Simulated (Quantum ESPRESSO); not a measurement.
Quantum ESPRESSO 7.5, DFT, PBE, plane waves, SSSP 1.1.2 efficiency PBE: rock-salt TiC, 2 atoms. Basis and mesh were picked for this test and aren't claimed converged.

```json
{
 "cell": "3.06, 3.06, 3.06 Å; 60, 60, 60°",
 "task": "scf",
 "k mesh": "16×16×16",
 "ecutwfc": "45 Ry",
 "ecutrho": "360 Ry",
 "occupations": "smearing",
 "smearing": "mv",
 "degauss": "0.02 Ry",
 "conv_thr": "2e-09 Ry",
 "tprnfor": "true",
 "tstress": "false",
 "k-point pools (-nk)": "4",
 "diagonalization": "david (default)",
 "k-points computed": "145",
 "bands": "12",
 "electrons": "16",
 "G-vectors of the density": "15665",
 "FFT grid": "36×36×36",
 "symmetry_operations": "48"
}
```

Hardware: AMD EPYC (Zen 5), 96 cores on 1 socket, no SMT, 12 L3 cache groups; 94 cores' worth of CPU time may be used.

Each time is the median wall time of two to five repeats, run one at a time on the otherwise empty machine; start-up is included. Processes are pinned to neighbouring cores unless said otherwise. Build: conda-forge: Open MPI 5.0, OpenMP, OpenBLAS 0.3.34 (pthreads), FFTW, ScaLAPACK, ELPA. Other compilers and libraries give other times. Scratch files lie in a memory file system.

First run (4 ranks, mixing_ndim = 8 (default), mixing_mode = plain (default), mixing_beta = 0.7 (default)):

```
     init_run     :      0.57s CPU      0.58s WALL (       1 calls)
     electrons    :      2.82s CPU      2.87s WALL (       1 calls)
     forces       :      0.03s CPU      0.03s WALL (       1 calls)

     Called by init_run:
     wfcinit      :      0.09s CPU      0.09s WALL (       1 calls)
     potinit      :      0.08s CPU      0.08s WALL (       1 calls)
     hinit0       :      0.39s CPU      0.39s WALL (       1 calls)

     Called by electrons:
     c_bands      :      1.97s CPU      2.00s WALL (      17 calls)
     sum_band     :      0.48s CPU      0.48s WALL (      17 calls)
     v_of_rho     :      0.13s CPU      0.13s WALL (      18 calls)
     newd         :      0.10s CPU      0.10s WALL (      18 calls)
     PAW_pot      :      0.15s CPU      0.15s WALL (      18 calls)
     mix_rho      :      0.01s CPU      0.01s WALL (      17 calls)

     Called by c_bands:
     init_us_2    :      0.13s CPU      0.13s WALL (    1332 calls)
     cegterg      :      1.71s CPU      1.75s WALL (     629 calls)

     Called by *egterg:
     cdiaghg      :      0.15s CPU      0.15s WALL (    2298 calls)
     h_psi        :      1.40s CPU      1.42s WALL (    2335 calls)
     s_psi        :      0.04s CPU      0.04s WALL (    2335 calls)
     g_psi        :      0.03s CPU      0.03s WALL (    1669 calls)

     Called by h_psi:
     h_psi:calbec :      0.05s CPU      0.05s WALL (    2335 calls)
     vloc_psi     :      1.30s CPU      1.32s WALL (    2335 calls)
     add_vuspsi   :      0.04s CPU      0.04s WALL (    2335 calls)

     General routines
     calbec       :      0.06s CPU      0.07s WALL (    3112 calls)
     fft          :      0.19s CPU      0.19s WALL (     243 calls)
     ffts         :      0.04s CPU      0.04s WALL (      35 calls)
     fftw         :      1.33s CPU      1.35s WALL (   45530 calls)
     interpolate  :      0.04s CPU      0.04s WALL (      18 calls)

     Parallel routines

     PWSCF        :      3.50s CPU      3.55s WALL
```

Second run:

```
     init_run     :      0.57s CPU      0.58s WALL (       1 calls)
     electrons    :      4.42s CPU      4.50s WALL (       1 calls)
     forces       :      0.03s CPU      0.03s WALL (       1 calls)

     Called by init_run:
     wfcinit      :      0.09s CPU      0.09s WALL (       1 calls)
     potinit      :      0.08s CPU      0.08s WALL (       1 calls)
     hinit0       :      0.39s CPU      0.39s WALL (       1 calls)

     Called by electrons:
     c_bands      :      2.96s CPU      3.02s WALL (      29 calls)
     sum_band     :      0.81s CPU      0.83s WALL (      29 calls)
     v_of_rho     :      0.21s CPU      0.21s WALL (      30 calls)
     newd         :      0.16s CPU      0.16s WALL (      30 calls)
     PAW_pot      :      0.26s CPU      0.26s WALL (      30 calls)
     mix_rho      :      0.03s CPU      0.03s WALL (      29 calls)

     Called by c_bands:
     init_us_2    :      0.21s CPU      0.21s WALL (    2220 calls)
     cegterg      :      2.56s CPU      2.62s WALL (    1073 calls)

     Called by *egterg:
     cdiaghg      :      0.19s CPU      0.19s WALL (    3182 calls)
     h_psi        :      2.11s CPU      2.15s WALL (    3219 calls)
     s_psi        :      0.06s CPU      0.06s WALL (    3219 calls)
     g_psi        :      0.04s CPU      0.04s WALL (    2109 calls)

     Called by h_psi:
     h_psi:calbec :      0.07s CPU      0.07s WALL (    3219 calls)
     vloc_psi     :      1.96s CPU      2.00s WALL (    3219 calls)
     add_vuspsi   :      0.06s CPU      0.06s WALL (    3219 calls)

     General routines
     calbec       :      0.10s CPU      0.10s WALL (    4440 calls)
     fft          :      0.21s CPU      0.21s WALL (     399 calls)
     ffts         :      0.04s CPU      0.04s WALL (      59 calls)
     fftw         :      2.05s CPU      2.09s WALL (   71462 calls)
     interpolate  :      0.04s CPU      0.04s WALL (      30 calls)

     Parallel routines

     PWSCF        :      5.10s CPU      5.19s WALL
```

Question: Both blocks come from the same system on the same machine. Which change was made from the first run to the second?
A. mixing_mode = local-TF
B. mixing_mode = local-TF, mixing_beta = 0.2
C. mixing_ndim = 16
D. mixing_mode = TF, mixing_beta = 1

Answer: C, mixing_ndim = 16. The density is mixed 29 times instead of 17 (calls of mix_rho), so the longer mixing history slowed convergence here, and the diagonalization (c_bands) rises from 2.0 s to 3.0 s with the added iterations. The other changes gave 3.0 s (mixing_mode = local-TF), 4.4 s (mixing_mode = TF, mixing_beta = 1), 3.7 s (mixing_mode = local-TF, mixing_beta = 0.2), against 5.7 s here and 4.1 s at first.
